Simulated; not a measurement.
Take Ca in the fcc (Cu type) structure (space group Fm-3m, No. 225; a = 5.5264 Å) as the base. Axes: x, y, z lie along the cube axes.

(Cell as relaxed with PBE.)

Levels (PAW, earlier PAW set): PBE (420 eV, no spin-orbit coupling); r2SCAN (500 eV, no spin-orbit coupling).

Each level relaxes its own structure.

```json
[
 {"base": "volume per atom", "PBE": "42.20 Å³", "r2SCAN": "43.17 Å³"},
 {"base": "lattice parameter a", "PBE": "5.526 Å", "r2SCAN": "5.569 Å"},
 {"base": "band gap", "PBE": "zero", "r2SCAN": "zero"}
]
```

One thing is altered: a free-standing slab of 2 layers (2 atoms, 1 a layer) is cut normal to [111], with 15 Å of vacuum and the in-plane cell held at bulk.

| quantity | PBE | r2SCAN |
|---|---|---|
| excess energy per area of both faces (slab less bulk energy over the cell's area: twice a surface energy) | 0.90 J/m² | 0.99 J/m² |
| shortest interatomic distance | 3.759 Å | 3.788 Å |
| band gap | zero | zero |

PBE's excess energy per area of both faces lies 0.09 J/m² below r2SCAN's; PBE's shortest interatomic distance lies 0.029 Å below r2SCAN's (0.8 %); the two agree on the band gap. Neither level is exact; r2SCAN is the comparison here, not a measurement.

The excess energy carries the mismatch between the slab's and the bulk's meshes. Stability against distortions was not tested.
